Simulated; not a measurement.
Start of a relaxation of rock-salt LiF (1 1 0) on zinc-blende GaAs (1 1 0) (film strained to the substrate, started from cuts of the bulks and a machine-learned relaxation; slabs As8Ga8 and F16Li16, which can lie off the formulas), prepared with a machine-learned potential:

```
CELL_PARAMETERS angstrom
      4.06279     0.00000     0.03920
      4.06279     5.74566     0.03739
      1.97469     1.42727    29.82763
ATOMIC_POSITIONS crystal
  As 0.60432 0.22848 0.04024
  As 0.55138 0.71915 0.10946
  As 0.49572 0.20915 0.17788
  As 0.46236 0.69262 0.24685
  As 0.43371 0.17850 0.31382
  As 0.40141 0.66030 0.38343
  As 0.33852 0.14018 0.44958
  As 0.28250 0.60870 0.52311
  Ga 0.79350 0.97677 0.10936
  Ga 0.87519 0.45370 0.04808
  Ga 0.70928 0.94592 0.24524
  Ga 0.74158 0.46289 0.17928
  Ga 0.65638 0.91318 0.38081
  Ga 0.68352 0.43017 0.31606
  Ga 0.56250 0.83530 0.50831
  Ga 0.58458 0.39360 0.45244
  F  0.23262 0.88820 0.61856
  F  0.73303 0.38474 0.61951
  F  0.96307 0.62530 0.66508
  F  0.46236 0.12616 0.66545
  F  0.69050 0.36301 0.71516
  F  0.18933 0.86389 0.71482
  F  0.42039 0.10092 0.76361
  F  0.91987 0.60168 0.76357
  F  0.15155 0.83902 0.81258
  F  0.65084 0.33975 0.81245
  F  0.88335 0.57757 0.86174
  F  0.38379 0.07736 0.86083
  F  0.61285 0.31785 0.91061
  F  0.11573 0.81450 0.91103
  F  0.35087 0.05365 0.95531
  F  0.84451 0.55613 0.95867
  Li 0.46544 0.62550 0.66210
  Li 0.96408 0.12669 0.66298
  Li 0.73419 0.88732 0.62061
  Li 0.23074 0.38664 0.61914
  Li 0.91930 0.10190 0.76260
  Li 0.42032 0.60118 0.76253
  Li 0.18911 0.36382 0.71477
  Li 0.68843 0.86330 0.71514
  Li 0.38431 0.57750 0.86030
  Li 0.88289 0.07788 0.86087
  Li 0.65066 0.83981 0.81258
  Li 0.15190 0.33846 0.81269
  Li 0.84931 0.05450 0.95699
  Li 0.34533 0.55581 0.95505
  Li 0.11552 0.31310 0.91285
  Li 0.61128 0.81747 0.91230
```

Method: PBE (plane waves to 420 eV, PAW). No spin–orbit coupling; the runs are not spin-polarised. Its k-point mesh 7×4×1, Fermi–Dirac width 0.05 eV.

Held fixed: cell quantities a, b, gamma; free forces relaxed under 0.04 eV/Å.

What does it relax into, and how much energy is released?

The energy falls by 0.697 eV, and the end has space group P1.

```
CELL_PARAMETERS angstrom
      4.05990     0.00009     0.15824
      4.06002     5.74574     0.15144
      2.85472     1.40119    29.05561
ATOMIC_POSITIONS crystal
  As 0.57240 0.22522 0.03620
  As 0.48630 0.74035 0.10720
  As 0.43293 0.22182 0.17924
  As 0.37972 0.70565 0.24846
  As 0.32438 0.18954 0.31947
  As 0.27115 0.67252 0.38920
  As 0.21245 0.15911 0.46037
  As 0.18889 0.60873 0.53389
  Ga 0.73582 0.98896 0.10906
  Ga 0.83701 0.45165 0.04543
  Ga 0.62925 0.95540 0.24918
  Ga 0.68364 0.47254 0.17777
  Ga 0.52001 0.92325 0.38961
  Ga 0.57501 0.43962 0.31872
  Ga 0.47707 0.83454 0.51954
  Ga 0.46306 0.40901 0.45981
  F  0.33437 0.88900 0.60857
  F  0.83461 0.37995 0.61706
  F  0.04629 0.62424 0.66146
  F  0.55616 0.11566 0.66024
  F  0.76144 0.35792 0.71295
  F  0.26359 0.85800 0.71080
  F  0.47660 0.09553 0.76067
  F  0.97418 0.59693 0.76168
  F  0.18857 0.83343 0.81124
  F  0.68628 0.33553 0.81143
  F  0.89836 0.57261 0.86272
  F  0.40198 0.07301 0.85874
  F  0.60441 0.31884 0.91090
  F  0.11914 0.80253 0.91241
  F  0.32788 0.05371 0.95306
  F  0.79992 0.56392 0.97023
  Li 0.55407 0.61976 0.65818
  Li 0.05249 0.12166 0.65789
  Li 0.83911 0.87626 0.61624
  Li 0.33155 0.38328 0.61655
  Li 0.97637 0.09681 0.75968
  Li 0.47661 0.59610 0.76016
  Li 0.26248 0.35790 0.71204
  Li 0.76236 0.85828 0.71179
  Li 0.40015 0.57338 0.86024
  Li 0.90189 0.07323 0.85859
  Li 0.68785 0.83445 0.81101
  Li 0.18812 0.33439 0.81079
  Li 0.82733 0.05289 0.95500
  Li 0.33286 0.54508 0.95732
  Li 0.12134 0.30227 0.91065
  Li 0.60648 0.81479 0.91299
```
